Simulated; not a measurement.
The parent structure is Mg₂Ge in the anti-fluorite structure (space group Fm-3m, No. 225).

```xyz
3
Lattice="0.0000 3.1432 3.1432 3.1432 0.0000 3.1432 3.1432 3.1432 0.0000" Properties=species:S:1:pos:R:3 pbc="T T T"
Mg     1.5716     1.5716     1.5716
Mg     4.7149     4.7149     4.7149
Ge     0.0000     0.0000     0.0000
```

Cartesian axes are those of the cell as printed.

Level of theory: DFT with LDA, PAW potentials and a 420 eV plane-wave cutoff, without spin-orbit coupling.

Modification: uniaxial strain ε_zz = −0.50 %, all other strain components held at zero; the atoms relax in the strained cell.

Problem. Predict the stress tensor and what it implies for the stiffness.

Solution. Stress of the strained cell less that of the base (GPa, compression positive):
```
   0.13    0.00    0.00
   0.00    0.13    0.00
   0.00    0.00    0.60
```

Then −Δσ_ii/ε with ε = -0.0050 gives relaxed-ion elastic constants: C33 ≈ 120 GPa.

Whether these cells are dynamically stable was not tested.
